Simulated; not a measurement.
Consider the following.

End structure of the (117) surface of germanium, 3 pairs of surface atoms bonded, Cl on every dangling bond (bottom of the slab: built like the top, H on every dangling bond, free):

```yaml
crystal:
  lattice:
    - [8.14587, 0.00000, 0.00000]
    - [2.03647, 14.54329, 0.00000]
    - [0.00000, 0.00000, 30.00000]
  atoms:
    - { symbol: Ge, position: [0.40490, 0.37957, 0.32730] }
    - { symbol: Ge, position: [0.90492, 0.38159, 0.32822] }
    - { symbol: Ge, position: [0.16298, 0.72486, 0.34243] }
    - { symbol: Ge, position: [0.47485, 0.72464, 0.34240] }
    - { symbol: Ge, position: [0.44810, 0.20917, 0.34469] }
    - { symbol: Ge, position: [0.94707, 0.21043, 0.34492] }
    - { symbol: Ge, position: [0.14133, 0.44309, 0.36466] }
    - { symbol: Ge, position: [0.63744, 0.44215, 0.36456] }
    - { symbol: Ge, position: [0.52170, 0.87591, 0.37340] }
    - { symbol: Ge, position: [0.04056, 0.87627, 0.37322] }
    - { symbol: Ge, position: [0.20421, 0.18401, 0.39040] }
    - { symbol: Ge, position: [0.70421, 0.18262, 0.39059] }
    - { symbol: Ge, position: [0.59279, 0.60306, 0.39568] }
    - { symbol: Ge, position: [0.10524, 0.60412, 0.39607] }
    - { symbol: Ge, position: [0.27297, 0.90801, 0.42125] }
    - { symbol: Ge, position: [0.77576, 0.89822, 0.41692] }
    - { symbol: Ge, position: [0.66676, 0.33372, 0.42793] }
    - { symbol: Ge, position: [0.16612, 0.33462, 0.42791] }
    - { symbol: Ge, position: [0.34521, 0.62321, 0.44557] }
    - { symbol: Ge, position: [0.84220, 0.62644, 0.44248] }
    - { symbol: Ge, position: [0.73564, 0.05890, 0.44969] }
    - { symbol: Ge, position: [0.23330, 0.06553, 0.45153] }
    - { symbol: Ge, position: [0.41176, 0.35294, 0.47226] }
    - { symbol: Ge, position: [0.91176, 0.35294, 0.47226] }
    - { symbol: Ge, position: [0.80392, 0.78431, 0.47898] }
    - { symbol: Ge, position: [0.30392, 0.78431, 0.47898] }
    - { symbol: Ge, position: [0.48039, 0.07843, 0.49914] }
    - { symbol: Ge, position: [0.98039, 0.07843, 0.49914] }
    - { symbol: Ge, position: [0.87255, 0.50980, 0.50586] }
    - { symbol: Ge, position: [0.37255, 0.50980, 0.50586] }
    - { symbol: Ge, position: [0.54910, 0.80206, 0.52917] }
    - { symbol: Ge, position: [0.05133, 0.79613, 0.52748] }
    - { symbol: Ge, position: [0.93932, 0.23764, 0.53170] }
    - { symbol: Ge, position: [0.44257, 0.23515, 0.53432] }
    - { symbol: Ge, position: [0.61674, 0.53193, 0.55080] }
    - { symbol: Ge, position: [0.11759, 0.53099, 0.55084] }
    - { symbol: Ge, position: [0.01145, 0.95508, 0.55650] }
    - { symbol: Ge, position: [0.50878, 0.96389, 0.56027] }
    - { symbol: Ge, position: [0.68970, 0.25920, 0.58041] }
    - { symbol: Ge, position: [0.18113, 0.25798, 0.57991] }
    - { symbol: Ge, position: [0.07946, 0.68058, 0.59125] }
    - { symbol: Ge, position: [0.57984, 0.68190, 0.59119] }
    - { symbol: Ge, position: [0.75990, 0.99121, 0.60350] }
    - { symbol: Ge, position: [0.24457, 0.99078, 0.60376] }
    - { symbol: Ge, position: [0.14436, 0.41536, 0.61138] }
    - { symbol: Ge, position: [0.64766, 0.41650, 0.61152] }
    - { symbol: Ge, position: [0.83817, 0.64588, 0.63715] }
    - { symbol: Ge, position: [0.33906, 0.64495, 0.63672] }
    - { symbol: Ge, position: [0.12221, 0.14219, 0.63570] }
    - { symbol: Ge, position: [0.80660, 0.14242, 0.63577] }
    - { symbol: Ge, position: [0.88225, 0.47229, 0.65008] }
    - { symbol: Ge, position: [0.38195, 0.47080, 0.64915] }
    - { symbol: H, position: [0.40086, 0.39467, 0.27594] }
    - { symbol: H, position: [0.90148, 0.39630, 0.27682] }
    - { symbol: H, position: [0.10270, 0.71103, 0.29401] }
    - { symbol: H, position: [0.54185, 0.71118, 0.29394] }
    - { symbol: H, position: [0.46098, 0.15261, 0.30067] }
    - { symbol: H, position: [0.96211, 0.15496, 0.30056] }
    - { symbol: H, position: [0.50422, 0.94874, 0.33519] }
    - { symbol: H, position: [0.02195, 0.94915, 0.33503] }
    - { symbol: Cl, position: [0.77899, 0.89244, 0.65842] }
    - { symbol: Cl, position: [0.27438, 0.89198, 0.65866] }
    - { symbol: Cl, position: [0.82663, 0.69525, 0.70572] }
    - { symbol: Cl, position: [0.32635, 0.69380, 0.70539] }
    - { symbol: Cl, position: [0.21109, 0.16387, 0.70261] }
    - { symbol: Cl, position: [0.70761, 0.16327, 0.70280] }
    - { symbol: Cl, position: [0.89027, 0.44023, 0.72078] }
    - { symbol: Cl, position: [0.38963, 0.43953, 0.71994] }
```

Set-up: 68 atoms, 13.7 Å thick at the start with caps and adatoms (thin: gaps and levels are the slab's own); mesh 4x2x1; 0.025 eV smearing; dipole correction on; 8 atoms held, the rest relaxed; no symmetry held; no spin, no spin-orbit, no U. It is one candidate, not shown to be the stable structure of the face.

Task: Give the gap of the slab on its k-mesh at the level PBE.

Result: 0.72 eV

Task: Predict the highest filled level below the top vacuum level from PBE.

Result: 6.28 eV
